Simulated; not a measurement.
# A self-consistent single point of Be (P-3m1, 2 atoms in the cell) with the unnamed code

Computed with PBE (plane waves, PAW; the unnamed code).

This input was run:

Unnamed-code input:
```yaml
# Be
crystal:
  lattice:
    - [1.139275, -1.973282, 0.000000]
    - [1.139275, 1.973282, 0.000000]
    - [0.000000, 0.000000, 3.562100]
  atoms:
    - { symbol: Be, position_ang: [1.139275, 0.657762, 0.940526] }
    - { symbol: Be, position_ang: [1.139275, -0.657762, 2.671575] }
basis:
  ecutwfc: 420.0 eV
kpoints:
  mp_grid: { grid: [16, 16, 9] }
hamiltonian:
  xc: pbe
  pseudopotentials: { kind: paw }
scf:
  occupations: { method: fermi_dirac, width: 0.1 eV }
output:
  forces: true
  eigenvalues: true
  stress: true
```

Output, abridged:

```
WARN the atoms were moved onto the symmetric positions of the space group found under crystal.symmetry.tolerance 1.0e-5 (fractional …
WARN dft: RAYON_NUM_THREADS=1 ignored (pool sized by the plan → 1); use --threads N
Pseudopotentials: kind: paw
Pseudopotential: Be, paw, valence charge 2
Crystal: 2 atoms, lattice volume = 16.016 Å³
Basis set: ecut = 420 eV, 311 PW (Γ), exchange–correlation on 32×32×48 points (8 copies of the dense FFT grid, shifted against one another)
Bands: 6, of which v1, the nominal top of the filled ones, is band 2 counted from 1 (1 counted from 0)
Symmetry: 12 space group operations
Space group: P-3m1 (ITA 164), of the structure as read, at distance tolerance 2.5e-5 Å
k-points: 234 of 2304
Initial density: superposition of atomic densities (neutral atoms: chi_scale 0, normalization atom), corrected by the library's trained network
Initial wavefunctions: pseudopotential atomic-orbital guess
Eigensolver: davidson
Functional: x = pbe(κ = 0.804, μ = 0.2195149727645171), c = pbe(β = 0.06672455060314922)
SCF iter   1: F=—  HF=-185.522962 eV  |F-HF|=—  |Δ(HF+E_count)|=         —  Δρ=1.11e-3  dr2=1.37e-4  ethr=1.77e-3  ⟨swp⟩=5.4  Hψ=12201  notcnv=0
all-band conjugate gradients solve this SCF's bands
preconditioner: auto → none
SCF iter   2: F=—  HF=-185.523007 eV  |F-HF|=—  |Δ(HF+E_count)|=   4.46e-5  Δρ=6.93e-4  dr2=5.50e-5  ethr=3.43e-6  ⟨swp⟩=1.3  Hψ=3358  notcnv=0
SCF iter   3: F=—  HF=-185.522986 eV  |F-HF|=—  |Δ(HF+E_count)|=   2.01e-5  Δρ=2.99e-5  dr2=2.04e-7  ethr=1.38e-6  ⟨swp⟩=1.0  Hψ=1404  notcnv=0
SCF iter   4: F=—  HF=-185.522986 eV  |F-HF|=—  |Δ(HF+E_count)|=   3.45e-7  Δρ=1.80e-5  dr2=1.43e-7  ethr=5.11e-9  ⟨swp⟩=2.3  Hψ=1806  notcnv=0
iter 5 did not close the SCF: its close was put off for the readings that it lacked (scf_convergence_deferred on its scf_iter line)
SCF iter   5: F=-185.522986 eV  HF=-185.522986 eV  |F-HF|=4.46e-11  |Δ(HF+E_count)|=   5.52e-8  Δρ=1.51e-6  dr2=3.07e-10  ethr=3.58e-9  ⟨swp⟩=1.6  Hψ=1608  notcnv=0
SCF iter   6: F=-185.522986 eV  HF=-185.522986 eV  |F-HF|=2.19e-12  |Δ(HF+E_count)|=  2.10e-11  Δρ=1.89e-7  dr2=2.34e-12  ethr=7.67e-12  ⟨swp⟩=1.2  Hψ=3751  notcnv=0
SCF 1 converged in 6 iterations: F = -185.522986 eV  dr2 = 2.34e-12
SCF converged after 6 iterations
Free energy (F): -185.522986 eV
Harris-Foulkes:  -185.522986 eV  (|F-HF|=2.19e-12)
Internal energy: -185.519908 eV  (E = F + TS)
E sigma→0 (E₀):  -185.521447 eV
Entropy (-TS):   -0.003078 eV (-1.539 meV/atom)
Fermi energy:    7.966380 eV
--- Per-component energies (eV) ---
  E_band       = 11.936014
  E_kinetic    = 41.760624
  E_local      = 5.452879  (includes V_loc(G=0)·N_el)
  E_nonlocal   = 8.851337
  E_hartree    = 0.112785
  E_xc         = -39.488516
  E_vxc        = -41.514551  (∫ρ·V_xc dr)
  E_paw        = -119.132388  (= ΣΔE_a)
  E_vpaw       = -2.839842  (= ΣTr[D̂ρ^β])
  E_aug_tail   = -0.000001  (compensation charges beyond the density's cutoff)
  E_ewald      = -83.076628
  E_smearing   = -0.003078  (= −TS)
  E_closure    = 0.000000  (closes the sum)
  Σ components = -185.522986   (vs F -185.522986, Δ=0.00e0)
--- Forces (eV/Å), atoms counted from 1 ---
  atom   1  Be    -0.00000000     0.00000000    -0.39188207
  atom   2  Be    -0.00000000    -0.00000000     0.39188207
  max |Σ_I F_I| component: 5.55e-17 eV/Å
--- Stress (GPa, compression-positive) ---
       -1.811723      -0.000000      -0.000000
       -0.000000      -1.811723      -0.000000
       -0.000000      -0.000000      -0.039899
  P = ⅓ Tr σ = -1.2211 GPa (-12.211 kbar)
  The stress holds the Pulay correction. Without it, at fixed plane waves, as pw.x and ABINIT print it: P = -1.2644 GPa
--- Band table (eV; the first three rows and the last of 234) ---
  k-point 0: bands = ["-3.2724", "3.6853", "9.1850", "23.6807", "23.6807", "26.5577"]
  k-point 1: bands = ["-3.1651", "3.0717", "10.0478", "23.7782", "23.7782", "26.5240"]
  k-point 2: bands = ["-2.8430", "1.8369", "12.0244", "24.0615", "24.0615", "26.0938"]
  k-point 233: bands = ["6.2818", "6.6789", "8.2389", "9.3056", "14.1575", "14.3867"]
```

The run converged in 6 iterations.

The starting cell has typed, rounded lattice constants, without a prior relaxation at this level. Its lattice was rescaled by up to half a per cent. One atom was moved a little off its site on purpose. The unnamed code's pressure includes its estimate of the finite-basis (Pulay) stress.
